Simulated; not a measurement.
## TaS2: point defects

Take a 12-atom supercell of TaS2 in the CdI2 type structure (space group P-3m1, No. 164; a = 3.3288 Å, c = 5.7855 Å; layered, stacked along the Cartesian z axis) at its relaxed geometry as the base.

One neutral defect a cell, atoms relaxed at fixed cell.

All numbers come from PBE-D3(BJ) (plane waves to 420 eV, PAW, without spin-orbit coupling).

| change | pressure | largest displacement of a host atom from its site in the perfect cell |
|---|---|---|
| perfect supercell | 0.0 GPa | – |
| Li interstitial (started 2.01 Å from the nearest host atom) | 4.9 GPa | 0.29 Å |
| S on a Ta site (antisite) | 2.5 GPa | 0.22 Å |
| Li interstitial (started 2.35 Å from the nearest host atom), symmetric start | 2.0 GPa | 0.06 Å |
| S vacancy | -3.1 GPa | 0.08 Å |
| P on a S site | 0.1 GPa | 0.04 Å |

In so small a cell the defect repeats every few ångströms: this is an ordered compound, not a dilute defect. Defects with a symmetric start kept the site's symmetry and may sit on a saddle; the others started slightly shaken. All final runs are without spin polarisation. An odd electron count without spin: LiTa4S8, TaS2, TaS3 and Ta4PS7.

The program is a quantum-chemistry and plane-wave code.
